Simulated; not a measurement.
Consider this model of amorphous Si46Ge12H8.

```
Ge6H4Si23
1.0
   11.45227     0.00000     0.00000
    0.00000    11.45227     0.00000
    0.00000     0.00000    11.45227
Si Ge H
46 12 8
Direct
  0.19761   0.08577   0.75196
  0.85015   0.62366   0.64612
  0.99556   0.86523   0.43326
  0.00510   0.99892   0.72406
  0.65456   0.37009   0.47017
  0.60854   0.47737   0.80524
  0.67624   0.21664   0.61827
  0.31537   0.84354   0.52147
  0.34344   0.98537   0.85942
  0.61492   0.11443   0.91962
  0.26332   0.63141   0.93235
  0.24791   0.32661   0.77893
  0.07289   0.80488   0.74658
  0.06613   0.85079   0.06116
  0.97342   0.67487   0.00171
  0.19992   0.70818   0.62110
  0.85154   0.82415   0.57732
  0.89464   0.72668   0.81820
  0.67559   0.51877   0.61252
  0.57847   0.68368   0.53810
  0.63001   0.02598   0.73274
  0.76292   0.97343   0.96741
  0.58033   0.66388   0.91599
  0.81856   0.60815   0.31829
  0.18273   0.93513   0.39146
  0.57283   0.84375   0.22082
  0.50985   0.74102   0.73103
  0.37779   0.19651   0.49473
  0.40849   0.68483   0.42032
  0.45314   0.38153   0.52873
  0.93454   0.26781   0.79693
  0.39649   0.73686   0.21861
  0.99917   0.48478   0.61826
  0.43659   0.92724   0.68111
  0.81517   0.91988   0.76586
  0.34070   0.62289   0.74350
  0.13668   0.56276   0.49506
  0.87221   0.87714   0.26444
  0.42721   0.61302   0.05165
  0.69642   0.76989   0.38538
  0.31843   0.50017   0.42594
  0.99196   0.17447   0.61496
  0.06581   0.42625   0.80615
  0.41748   0.43391   0.72539
  0.67740   0.80085   0.04447
  0.83073   0.70637   0.14153
  0.25251   0.19243   0.94834
  0.18400   0.79651   0.22997
  0.10247   0.50518   0.00057
  0.19733   0.22954   0.59647
  0.93407   0.01737   0.09219
  0.43330   0.07032   0.03757
  0.03099   0.66974   0.34780
  0.54232   0.05695   0.52713
  0.03435   0.12357   0.92215
  0.77490   0.97401   0.43488
  0.20573   0.83344   0.90897
  0.71368   0.28476   0.82238
  0.44645   0.48705   0.08410
  0.56720   0.97336   0.24216
  0.19595   0.06233   0.36538
  0.35304   0.18381   0.36632
  0.79066   0.15711   0.58970
  0.94033   0.18518   0.49495
  0.93722   0.38368   0.56030
  0.30551   0.45872   0.30180
```

Method: PBE, scalar-relativistic without spin-orbit coupling (plane waves to 420 eV, PAW). Neutral PBE cell, which sets geometry, pressure and energy: sampling: a 2×2×2 Γ-centred mesh; Fermi-Dirac width 0.05 eV; no spin polarisation.

A CHGNet melt-quench gave the starting glass, which DFT then relaxed. The hot cell started wider than the set density and was brought back towards it in steps. It is the lowest in DFT energy of 4 quenches. It is a model cell: composition and starting density were chosen by hand, and all elements were melted together. No dispersion term was used. A short ab initio anneal came between quench and relaxation. Its density started from a set value of 2.22 and ended at 2.40 g/cm³. Cooling (nominally 220 K/ps over its main leg) ran many orders faster than in experiment, which tends to leave more defects and strain. A cell of this size samples the disorder only roughly. The volume was free in the relaxation, at fixed shape.

### Question
Give the pressure, the energy against reference phases and the spacing of the highest filled and lowest empty levels.

### Answer

The pressure on a 2×2×2 Γ-centred mesh comes out as -0.02 GPa, the largest force and stress component on that mesh (the relaxation ran on one k-point at (1/4, 1/4, 1/4)) is 0.21 eV/Å and 0.5 GPa and the energy relative to silicon + germanium + H2 gas (lowest mix at this level among the phases computed, not always the ambient ones) comes out as 28.7 kJ/mol of atoms. There is no gap on a 2×2×2 Γ-centred mesh (PBE): counted by bands, the spacing is -0.05 eV, so the highest filled and lowest empty bands overlap slightly between k-points.

### Question
At PBE and the zone centre, how localised are the states just below and above the Fermi level (participation number: the atoms over which a state spreads)?

### Answer
The highest filled state is spread over 37.5 atoms' worth, largest on Ge50, with weights by element (charge in smoothed Voronoi cells) Si 0.73, Ge 0.24, H 0.03. The lowest empty state is spread over 26.2 atoms' worth, largest on Ge52, with weights by element (charge in smoothed Voronoi cells) Si 0.64, Ge 0.34, H 0.02.

On the 2×2×2 mesh, the levels at the Fermi energy are partly filled. A closed spacing in one fast-quenched cell at PBE doesn't show the material to be a metal.

Cut-offs for bonds: Si-Si 2.68 Å, Si-Ge 2.80 Å, Si-H 1.74 Å, Ge-Ge 2.85 Å, Ge-H 1.81 Å, H-H 0.90 Å.

A PBE run started with 1 μB on atoms that lack a bond or may hold spare charge lost its moments; other starts weren't tried.
